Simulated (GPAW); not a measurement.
## Worked example: self-consistent single point of BaCd₂P₂ (P-3m1, 5 atoms in the cell) in GPAW

Level of theory: LDA (Perdew-Wang 92), GPAW PAW datasets LDA (gpaw-data 1.0.1) (plane waves; GPAW).

The input file:

```python
from ase import Atoms
from ase.units import GPa
from gpaw import GPAW

atoms = Atoms(['Ba', 'Cd', 'Cd', 'P', 'P'],
              cell=[[4.395047, 0.000000, 0.000000],
                    [-2.197523, 3.806222, 0.000000],
                    [0.000000, 0.000000, 7.542509]],
              positions=[[0.000000, 0.000000, 0.000000],
                         [2.197526, 1.268739, 2.788390],
                         [-0.000002, 2.537483, 4.754119],
                         [2.197526, 1.268739, 5.517873],
                         [-0.000002, 2.537483, 2.024636]],
              pbc=True)

calc = GPAW(mode={'name': 'pw', 'ecut': 600},
            xc='LDA',
            kpts=(5, 5, 3),
            occupations={'name': 'fermi-dirac', 'width': 0.01},
            nbands=-6,
            convergence={'density': 1e-05, 'energy': 1e-05, 'bands': -4},
            symmetry={'symmorphic': False, 'tolerance': 0.0005},
            maxiter=150)

atoms.calc = calc

energy = atoms.get_potential_energy()
print('Energy (eV):', round(energy, 6))
forces = atoms.get_forces()
print('Forces (eV/Ang):')
print(forces.round(5))
stress = atoms.get_stress()
print('Stress (GPa, Voigt):', (stress / GPa).round(4))
```

Log, with long lists cut:

```
Input parameters:
  convergence: {bands: -4,
                density: 1e-05,
                energy: 1e-05}
  kpts: [5 5 3]
  maxiter: 150
  mode: {ecut: 600,
         name: pw}
  nbands: -6
  occupations: {name: fermi-dirac,
                width: 0.01}
  symmetry: {symmorphic: False,
             tolerance: 0.0005}

species:
  Ba:
    name: Barium
    Z: 56.0
    valence: 10
    core: 46
    charge: 0.0
    file: Ba.LDA.gz

    # Using partial waves for Ba as LCAO basis

  Cd:
    name: Cadmium
    Z: 48.0
    valence: 12
    core: 36
    charge: 0.0
    file: Cd.LDA.gz

    # Using partial waves for Cd as LCAO basis

  P:
    name: Phosphorus
    Z: 15.0
    valence: 5
    core: 10
    charge: 0.0
    file: P.LDA.gz

    # Using partial waves for P as LCAO basis

Reference energy: -543724.918471  # eV

Spin-paired calculation

Convergence criteria:
 Maximum [total energy] change in last 3 cyles: 1e-05 eV / valence electron
 Maximum integral of absolute [dens]ity change: 1e-05 electrons / valence electron
 Maximum integral of absolute [eigenst]ate change: 4e-08 eV^2 / valence electron
 Maximum number of scf [iter]ations: 150

Symmetries present (total): 12
Symmetries with fractional translations: 0
75 k-points: 5 x 5 x 3 Monkhorst-Pack grid
12 k-points in the irreducible part of the Brillouin zone
       k-points in crystal coordinates                weights
   0:     0.00000000    0.00000000    0.00000000          1/75
   1:     0.00000000    0.00000000    0.33333333          2/75
   2:     0.20000000    0.00000000   -0.33333333          6/75
   [... 7 lines left out ...]
          ...
  11:     0.40000000    0.40000000    0.33333333         12/75

Wave functions: Plane wave expansion
  Cutoff energy: 600.000 eV
  Number of coefficients (min, max): 4203, 4225
  Pulay-stress correction: 0.000000 eV/Ang^3 (de/decut=0.000000)

Occupation numbers: Fermi-Dirac:
  width: 0.0100  # eV

Eigensolver

Densities:
  Coarse grid: 25*25*45 grid
  Fine grid: 50*50*90 grid
  Total Charge: 0.000000

Density mixing:
  Method: separate
  Backend: pulay
  Linear mixing parameter: 0.05
  old densities: 5
  Damping of long wavelength oscillations: 50

Hamiltonian:
  XC and Coulomb potentials evaluated on a 50*50*90 grid
  External potential:
    NoExternalPotential

Number of atoms: 5
Number of atomic orbitals: 31
Number of bands in calculation: 28
Number of valence electrons: 44
Bands to converge: 24

Density initialized from atomic densities
  28 bands from LCAO basis set

Atomic positions and initial magnetic moments

Positions:
   0 Ba     0.000000    0.000000    0.000000    ( 0.0000,  0.0000,  0.0000)
   1 Cd     2.197526    1.268739    2.788390    ( 0.0000,  0.0000,  0.0000)
   2 Cd    -0.000002    2.537483    4.754119    ( 0.0000,  0.0000,  0.0000)
   3 P      2.197526    1.268739    5.517873    ( 0.0000,  0.0000,  0.0000)
   4 P     -0.000002    2.537483    2.024636    ( 0.0000,  0.0000,  0.0000)

Unit cell:
           periodic     x           y           z      points  spacing
  1. axis:    yes    4.395047    0.000000    0.000000    25     0.1522
  2. axis:    yes   -2.197523    3.806222    0.000000    25     0.1522
  3. axis:    yes    0.000000    0.000000    7.542509    45     0.1676

  Lengths:   4.395047   4.395046   7.542509
  Angles:   90.000000  90.000000 119.999997

Effective grid spacing dv^(1/3) = 0.1649

     iter     time        total  log10-change:
                         energy   eigst   dens
iter:   1 --:--:--   -22.324141   +0.49
iter:   2 --:--:--   -21.975458   -0.38  -1.11
iter:   3 --:--:--   -20.802710   -0.90  -1.16
iter:   4 --:--:--   -20.832190   -1.66  -1.43
iter:   5 --:--:--   -20.938786   -1.07  -1.52
iter:   6 --:--:--   -20.770722   -2.07  -1.63
iter:   7 --:--:--   -20.709957   -2.23  -1.85
iter:   8 --:--:--   -20.708923   -3.14  -2.45
iter:   9 --:--:--   -20.708823   -4.26  -2.88
iter:  10 --:--:--   -20.709129c  -4.49  -2.95
iter:  11 --:--:--   -20.708777c  -4.71  -3.00
iter:  12 --:--:--   -20.708715c  -4.63  -3.33
iter:  13 --:--:--   -20.708726c  -5.67  -3.69
iter:  14 --:--:--   -20.708710c  -6.01  -3.63
iter:  15 --:--:--   -20.708708c  -5.90  -4.15
iter:  16 --:--:--   -20.708708c  -7.07  -4.23
iter:  17 --:--:--   -20.708707c  -6.65  -4.24
iter:  18 --:--:--   -20.708707c  -7.21  -4.48
iter:  19 --:--:--   -20.708707c  -7.36  -4.52
iter:  20 --:--:--   -20.708707c  -8.87c -4.90
iter:  21 --:--:--   -20.708707c  -9.00c -5.01c

Converged after 21 iterations.

Dipole moment: (0.000000, 0.000000, 0.000000) |e|*Ang

Energy contributions relative to reference atoms: (reference = -543724.918471)

Kinetic:        +25.080984
Potential:      -19.848547
External:        +0.000000
XC:             -26.006577
Entropy (-ST):   -0.000000
Local:           +0.065433
SIC:             +0.000000
--------------------------
Free energy:    -20.708707
Extrapolated:   -20.708707

Showing only first 2 kpts
 Kpt  Band  Eigenvalues  Occupancy
  0    20      6.30880    2.00000
  0    21      6.30883    2.00000
  0    22      6.89703    0.00000
  0    23      7.01861    0.00000

  1    20      5.91551    2.00000
  1    21      5.91554    2.00000
  1    22      6.88123    0.00000
  1    23      7.87943    0.00000

Fermi level: 6.64854

Gap: 0.572 eV
Transition (v -> c):
  (s=0, k=0, n=21, [0.00, 0.00, 0.00]) -> (s=0, k=1, n=22, [0.00, 0.00, 0.33])
Direct/indirect transitions are different
Direct gap: 0.588 eV
Transition at: (s=0, k=0, n=21, [0.00, 0.00, 0.00])
Energy (eV): -20.708707

Forces in eV/Ang:
  0 Ba    0.00000    0.00000    0.00000
  1 Cd   -0.00000    0.00000   -0.00799
  2 Cd    0.00000   -0.00000    0.00799
  3 P    -0.00000   -0.00000   -0.02859
  4 P     0.00000   -0.00000    0.02859

Stress tensor:
     0.018213    -0.000000     0.000000
    -0.000000     0.018213     0.000000
     0.000000     0.000000     0.018137
Stress (GPa, Voigt): [ 2.9181  2.9181  2.9059  0.      0.     -0.    ]
```

The run converged in 21 iterations. GPAW prints stress with tension positive.

The starting cell comes from a database of computed structures (which also holds hypothetical and non-ambient phases and stackings), without a prior relaxation at this level. Its lattice was rescaled by a random factor within 2.5 % of one. Another mesh or the band path of this cell gives a smaller gap, so this value is not converged in the mesh.

Cost on one core of a shared machine: roughly 50 s.
